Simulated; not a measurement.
A relaxation of the atoms of rocksalt MgSe (2 atoms in the cell; Fm-3m, lowered to I4mm at the start by moving one atom) with the program.

Computed with LDA (PW92), default PAW files made with PBE (plane waves).

The change in words: one atom moved by 0.15 angstrom; relax: default → atoms; relax.f_tol: default → 0.005 eV/Å. Reference geometry:
```
MgSe
1.0
    0.00000     2.74365     2.74365
    2.74365     0.00000     2.74365
    2.74365     2.74365     0.00000
Mg Se
1 1
Cartesian
  0.00000   0.00000   0.00000
  2.74365   2.74365   2.74365
```

Reference input (self-consistent single point, DFT, LDA (PW92), plane waves, default PAW files made with PBE): basis.ecutwfc = 420 eV; kpoints.mp_grid.grid = 8 8 8; hamiltonian.xc = lda; hamiltonian.pseudopotentials = {kind: paw} (the program's default PAW files); scf.occupations.method = fermi_dirac; scf.occupations.width = 0.02 eV. This run's input differs from it in these lines:

```diff
@@ -6,3 +6,3 @@
   atoms:
-    - { symbol: Mg, position: [0.000000, 0.000000, 0.000000] }
+    - { symbol: Mg, position: [0.027336, 0.027336, -0.027336] }
     - { symbol: Se, position: [0.500000, 0.500000, 0.500000] }
@@ -21,2 +21,4 @@
     width: 0.02
+relax:
+  f_tol: 0.005
 output:
```

Output, abridged:

```
   [... SCF lines of the steps left out ...]
relax step   1: F+E_penalty+E_count = -7287.40197237 eV  Δ(F+E_penalty+E_count) = +0.000e0 eV  max|allowed force component| = 3.248e-1 eV/Å  Δτ_max = 0.0000 Å  (6 SCF iters, dr2 threshold 6.25e-7 eV, accepted)
relax step   2: F+E_penalty+E_count = -7287.41719802 eV  Δ(F+E_penalty+E_count) = -1.523e-2 eV  max|allowed force component| = 1.728e-1 eV/Å  Δτ_max = 0.0309 Å  (4 SCF iters, dr2 threshold 6.59e-6 eV, accepted)
relax step   3: F+E_penalty+E_count = -7287.42464798 eV  Δ(F+E_penalty+E_count) = -7.450e-3 eV  max|allowed force component| = 3.790e-3 eV/Å  Δτ_max = 0.0430 Å  (5 SCF iters, dr2 threshold 1.87e-6 eV, accepted)
relax step   4: F+E_penalty+E_count = -7287.42464808 eV  Δ(F+E_penalty+E_count) = -1.078e-7 eV  max|allowed force component| = 4.019e-3 eV/Å  Δτ_max = 0.0000 Å  (3 SCF iters, accepted)
the relaxation is at rest under the 8 symmetry operations that the run kept from its start: a minimum is not shown …
Stability not checked: this state was not tested for a lower state beside it, because too few of the mixer's solves of this state at the end of the SCF gave a …
Free energy (F): -7287.424648 eV
Internal energy: -7287.424648 eV  (E = F + TS)
E sigma→0 (E₀):  -7287.424648 eV
Fermi energy:    8.068010 eV
--- Forces (eV/Å), atoms counted from 1 ---
  atom   1  Mg     0.00000000     0.00000000    -0.00403350
  atom   2  Se     0.00000000     0.00000000     0.00400544
   [... lines left out ...]
--- Relaxed structure (4 steps of the walk, 4 accepted, 0 SCFs on fresh bases) ---
  F+E_penalty+E_count = -7287.42464808 eV   max|allowed force component| = 4.019e-3 eV/Å
  atoms:
    - { symbol: Mg, position: [0.013867423759706175, 0.013867423759706175, -0.013867423759706175] }
    - { symbol: Se, position: [0.5134685762402937, 0.5134685762402937, 0.48653142375970626] }
```

The run converged.  The full log also holds: “iter 5 did not close the SCF: its close was put off for the readings that it lacked (scf_convergence_deferred on its scf_iter line)”.

Summary of the result:
```
Quantity                                                  Value
------------------------------------------------  -------------
Free energy E − TS (on the zero of these files)   -7287.4246 eV
Top of the valence band (on the code's own zero)        7.25 eV
Gap on the k-point mesh                                 1.63 eV
Pressure                                              -3.27 GPa
Largest force (vector length)                        0.004 eV/Å
Relaxation steps                                              4
```

The starting cell has typed, rounded lattice constants, without a prior relaxation at this level. Its lattice was rescaled by up to half a per cent. For this run, on top of that: one atom moved by 0.15 angstrom. The relaxation keeps the symmetry of its start, so its end need not be a minimum. The program's pressure includes its estimate of the finite-basis (Pulay) stress.

Keys are those of the program.
